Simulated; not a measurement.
Relaxation of a defect at one site in zinc-blende GaN: interstitial O, neutral cell, from a start with displaced atoms (no migration path or barrier is computed). All values below come from PBE, PAW (plane waves to 420 eV).

The input:

Input:
```yaml
crystal:
  lattice:
    - [9.09713079, 0.0, 0.0]
    - [0.0, 9.09713079, 0.0]
    - [0.0, 0.0, 9.09713079]
  atoms:
    - { symbol: Ga, position: [-0.0236367, -0.0253552, 0.0277682] }
    - { symbol: Ga, position: [0.0004068, 0.0002839, 0.5003791] }
    - { symbol: Ga, position: [0.0000124, 0.5006208, -0.0001609] }
    - { symbol: Ga, position: [-0.0019701, 0.502089, 0.4985363] }
    - { symbol: Ga, position: [0.4991063, 0.0001047, -0.0004454] }
    - { symbol: Ga, position: [0.5027135, -0.0014701, 0.4967937] }
    - { symbol: Ga, position: [0.502308, 0.5032557, 0.0019269] }
    - { symbol: Ga, position: [0.5001828, 0.5003919, 0.4990568] }
    - { symbol: N, position: [0.1246638, 0.125525, 0.3750363] }
    - { symbol: N, position: [0.1526055, 0.1721844, 0.8419459] }
    - { symbol: N, position: [0.1255589, 0.6236981, 0.3765261] }
    - { symbol: N, position: [0.1246268, 0.6259746, 0.8751373] }
    - { symbol: N, position: [0.624903, 0.1265934, 0.3746027] }
    - { symbol: N, position: [0.624579, 0.1256819, 0.8748586] }
    - { symbol: N, position: [0.6250785, 0.6251383, 0.3747321] }
    - { symbol: N, position: [0.6253541, 0.6239611, 0.8738727] }
    - { symbol: Ga, position: [0.000875, 0.2506605, 0.2505408] }
    - { symbol: Ga, position: [-0.0101445, 0.2602603, 0.7435041] }
    - { symbol: Ga, position: [-0.0025143, 0.7444121, 0.2558383] }
    - { symbol: Ga, position: [0.0002439, 0.7510904, 0.7503844] }
    - { symbol: Ga, position: [0.499491, 0.2507394, 0.250026] }
    - { symbol: Ga, position: [0.5009984, 0.2518398, 0.7494246] }
    - { symbol: Ga, position: [0.4996147, 0.7501842, 0.2503734] }
    - { symbol: Ga, position: [0.5012496, 0.7485392, 0.7486606] }
    - { symbol: N, position: [0.1251388, 0.3758044, 0.1254353] }
    - { symbol: N, position: [0.1249171, 0.3810283, 0.6192288] }
    - { symbol: N, position: [0.1229533, 0.8754267, 0.1355459] }
    - { symbol: N, position: [0.122936, 0.8737243, 0.6194523] }
    - { symbol: N, position: [0.6250664, 0.3749466, 0.1254122] }
    - { symbol: N, position: [0.6258319, 0.3759497, 0.623848] }
    - { symbol: N, position: [0.6243742, 0.8752461, 0.1257882] }
    - { symbol: N, position: [0.6254565, 0.8748179, 0.6240771] }
    - { symbol: Ga, position: [0.2487736, -0.0005838, 0.2501] }
    - { symbol: Ga, position: [0.2571142, -0.0015741, 0.7427426] }
    - { symbol: Ga, position: [0.250699, 0.501256, 0.2506786] }
    - { symbol: Ga, position: [0.2503337, 0.5012285, 0.7492699] }
    - { symbol: Ga, position: [0.7463829, -0.0005591, 0.2534857] }
    - { symbol: Ga, position: [0.748501, 0.000179, 0.7502463] }
    - { symbol: Ga, position: [0.7491353, 0.4991183, 0.2504471] }
    - { symbol: Ga, position: [0.7497268, 0.5007709, 0.748937] }
    - { symbol: N, position: [0.3741286, 0.1258868, 0.1248031] }
    - { symbol: N, position: [0.3812572, 0.1265376, 0.6187378] }
    - { symbol: N, position: [0.3752119, 0.6258844, 0.125583] }
    - { symbol: N, position: [0.3756869, 0.6251092, 0.6236466] }
    - { symbol: N, position: [0.8715715, 0.125712, 0.1280738] }
    - { symbol: N, position: [0.8743208, 0.1251877, 0.6253723] }
    - { symbol: N, position: [0.8735609, 0.6232741, 0.1258526] }
    - { symbol: N, position: [0.8747953, 0.6259381, 0.6251127] }
    - { symbol: Ga, position: [0.2613275, 0.2600621, -0.0056145] }
    - { symbol: Ga, position: [0.2499694, 0.2514947, 0.4993251] }
    - { symbol: Ga, position: [0.2484584, 0.7515864, -0.0032601] }
    - { symbol: Ga, position: [0.2505529, 0.7495755, 0.4995247] }
    - { symbol: Ga, position: [0.7486193, 0.2504654, -0.0007133] }
    - { symbol: Ga, position: [0.7494363, 0.2508716, 0.4993546] }
    - { symbol: Ga, position: [0.7454467, 0.7458105, 0.0014987] }
    - { symbol: Ga, position: [0.749532, 0.7497719, 0.5003968] }
    - { symbol: N, position: [0.3753676, 0.375732, 0.3741493] }
    - { symbol: N, position: [0.3818572, 0.3823737, 0.8742323] }
    - { symbol: N, position: [0.3753108, 0.875057, 0.3746412] }
    - { symbol: N, position: [0.3835169, 0.864239, 0.8723382] }
    - { symbol: N, position: [0.8745753, 0.3748669, 0.3744974] }
    - { symbol: N, position: [0.8739203, 0.3753673, 0.8751481] }
    - { symbol: N, position: [0.8737085, 0.8751232, 0.3764459] }
    - { symbol: N, position: [0.8655973, 0.8619649, 0.869901] }
    - { symbol: O, position: [0.133187, 0.036739, -0.09417] }
  symmetry: { detect: false }
basis:
  ecutwfc: 420
  ecutrho_ratio: 4
  xc_grid: 2
kpoints:
  mp_grid: { grid: [1, 1, 1], shift: [0.25, 0.25, 0.25] }
hamiltonian:
  xc: pbe
  dispersion: none
  pseudopotentials: { kind: paw }
scf:
  occupations: { method: fermi_dirac, width: 0.01 }
  n_extra_bands: 22
  lower_state_search: "off"
relax:
  f_tol: 0.025
  max_steps: 70
  adjacent_minimum: "off"
  escape_saddle: false
output:
  forces: true
```

Output (shortened: later set-up and iteration lines, positions, band rows, forces cut):

```
Relaxation: its limit of steps is 70 (relax.max_steps)
WARN dft: RAYON_NUM_THREADS=4 ignored (pool sized by the plan → 4); use --threads N
Pseudopotentials: kind: paw
Pseudopotential: Ga, paw, valence charge 13
Pseudopotential: N, paw, valence charge 5
Pseudopotential: O, paw, valence charge 6
Functional definition: PBE
Crystal: 65 atoms, lattice volume = 752.858 Å³
Basis set: ecut = 420 eV, 14771 PW (Γ), exchange–correlation on 128×128×128 points (8 copies of the dense FFT grid, shifted against one another)
Bands: 313, of which v1, the nominal top of the filled ones, is band 291 counted from 1 (290 counted from 0)
Symmetry: 1 space group operations
k-points: 1
Initial density: superposition of atomic densities (neutral atoms: chi_scale 0, normalization atom), corrected by the library's trained network
Initial wavefunctions: pseudopotential atomic-orbital guess
Eigensolver: davidson
Functional: x = pbe(κ = 0.804, μ = 0.2195149727645171), c = pbe(β = 0.06672455060314922)
SCF iter   1: F=—  HF=-133935.488911 eV  |F-HF|=—  |Δ(HF+E_count)|=         —  Δρ=3.63e-3  dr2=7.81e-2  ethr=1.77e-3  ⟨swp⟩=6.0  Hψ=1120  notcnv=0  defer=5
all-band conjugate gradients solve this SCF's bands
preconditioner: auto → Resta (q_TF=auto, 2.614 Å⁻¹)
SCF iter   2: F=—  HF=-133935.479941 eV  |F-HF|=—  |Δ(HF+E_count)|=   8.97e-3  Δρ=1.77e-3  dr2=1.43e-2  ethr=1.34e-5  ⟨swp⟩=3.0  Hψ=692  notcnv=0  defer=14
SCF iter   3: F=—  HF=-133935.480577 eV  |F-HF|=—  |Δ(HF+E_count)|=   6.35e-4  Δρ=6.16e-4  dr2=3.06e-3  ethr=2.46e-6  ⟨swp⟩=2.0  Hψ=598  notcnv=0  defer=14
SCF iter   4: F=—  HF=-133935.480372 eV  |F-HF|=—  |Δ(HF+E_count)|=   2.05e-4  Δρ=1.74e-4  dr2=3.02e-4  ethr=5.26e-7  ⟨swp⟩=2.0  Hψ=598  notcnv=0  defer=14
SCF iter   5: F=—  HF=-133935.480338 eV  |F-HF|=—  |Δ(HF+E_count)|=   3.37e-5  Δρ=1.06e-4  dr2=7.05e-5  ethr=5.19e-8  ⟨swp⟩=2.0  Hψ=590  notcnv=0  defer=14
SCF iter   6: F=-133935.480348 eV  HF=-133935.480350 eV  |F-HF|=2.39e-6  |Δ(HF+E_count)|=   1.24e-5  Δρ=2.99e-5  dr2=7.45e-6  ethr=2.68e-9  ⟨swp⟩=2.0  Hψ=1196  notcnv=0
SCF 1 converged in 6 iterations: F = -133935.480348 eV  dr2 = 7.45e-6
relax step   1: F+E_penalty+E_count = -133935.48034806 eV  Δ(F+E_penalty+E_count) = +0.000e0 eV  Δτ_max = 0.0000 Å  (6 SCF iters, dr2 threshold 1.56e-5 eV, accepted)
density extrapolation: transplant  |δρ|_rms = 6.499e-2 e/Å³  SAD shift = 1.374e-1 e/Å³
SCF 2 converged in 5 iterations: F = -133935.934371 eV  dr2 = 7.74e-5
relax step   2: F+E_penalty+E_count = -133935.93437078 eV  Δ(F+E_penalty+E_count) = -4.540e-1 eV  Δτ_max = 0.0807 Å  (5 SCF iters, dr2 threshold 1.00e-4 eV, accepted)
density extrapolation: transplant  |δρ|_rms = 6.507e-2 e/Å³  SAD shift = 1.898e-1 e/Å³
SCF 3 converged in 6 iterations: F = -133936.092975 eV  dr2 = 1.61e-5
relax step   3: F+E_penalty+E_count = -133936.09297527 eV  Δ(F+E_penalty+E_count) = -1.586e-1 eV  Δτ_max = 0.2000 Å  (6 SCF iters, dr2 threshold 1.00e-4 eV, accepted)
density extrapolation: transplant  |δρ|_rms = 6.507e-2 e/Å³  SAD shift = 1.046e-1 e/Å³
SCF 4 converged in 6 iterations: F = -133936.132875 eV  dr2 = 8.90e-6
relax step   4: F+E_penalty+E_count = -133936.13287456 eV  Δ(F+E_penalty+E_count) = -3.990e-2 eV  Δτ_max = 0.2000 Å  (6 SCF iters, dr2 threshold 1.00e-4 eV, accepted)
density extrapolation: transplant  |δρ|_rms = 6.504e-2 e/Å³  SAD shift = 7.755e-2 e/Å³
SCF 5 converged in 5 iterations: F = -133936.142565 eV  dr2 = 4.22e-5
relax step   5: F+E_penalty+E_count = -133936.14256532 eV  Δ(F+E_penalty+E_count) = -9.691e-3 eV  Δτ_max = 0.0893 Å  (5 SCF iters, dr2 threshold 1.00e-4 eV, accepted)
density extrapolation: transplant  |δρ|_rms = 6.505e-2 e/Å³  SAD shift = 4.538e-2 e/Å³
SCF 6 converged in 5 iterations: F = -133936.152796 eV  dr2 = 1.64e-5
relax step   6: F+E_penalty+E_count = -133936.15279574 eV  Δ(F+E_penalty+E_count) = -1.023e-2 eV  Δτ_max = 0.0397 Å  (5 SCF iters, dr2 threshold 3.33e-5 eV, accepted)
density extrapolation: transplant  |δρ|_rms = 6.503e-2 e/Å³  SAD shift = 1.210e-2 e/Å³
SCF 7 converged in 6 iterations: F = -133936.153162 eV  dr2 = 6.53e-8
relax step   7: F+E_penalty+E_count = -133936.15316230 eV  Δ(F+E_penalty+E_count) = -3.666e-4 eV  Δτ_max = 0.0143 Å  (6 SCF iters, accepted)
SCF converged after 6 iterations
Free energy (F): -133936.153162 eV
Harris-Foulkes:  -133936.153162 eV  (|F-HF|=2.28e-8)
Internal energy: -133936.153162 eV  (E = F + TS)
E sigma→0 (E₀):  -133936.153162 eV
Fermi energy:    10.754158 eV
--- Per-component energies (eV) ---
  E_band       = -334.823240
  E_kinetic    = 8061.372526
  E_local      = -63264.125014  (includes V_loc(G=0)·N_el)
  E_nonlocal   = 15227.001968
  E_hartree    = 29024.505064
  E_xc         = -4186.827279
  E_vxc        = -4375.202661  (∫ρ·V_xc dr)
  E_paw        = -68008.709072  (= ΣΔE_a)
  E_vpaw       = -14032.887227  (= ΣTr[D̂ρ^β])
  E_aug_tail   = 0.003388  (compensation charges beyond the density's cutoff)
  E_ewald      = -50789.374743
  E_smearing   = -0.000000  (= −TS)
  E_closure    = -0.000000  (closes the sum)
  Σ components = -133936.153162   (vs F -133936.153162, Δ=0.00e0)
  [band-id]    e_kinetic+e_local+e_nonlocal+2·e_hartree+e_vxc+e_vpaw+e_augmentation_tail = -334.826891   (vs E_band -334.823240, Δ=-3.65e-3)
--- Band table ---
  band table: none
--- Relaxed structure (7 steps of the walk, 7 accepted, 0 SCFs on fresh bases) ---
```
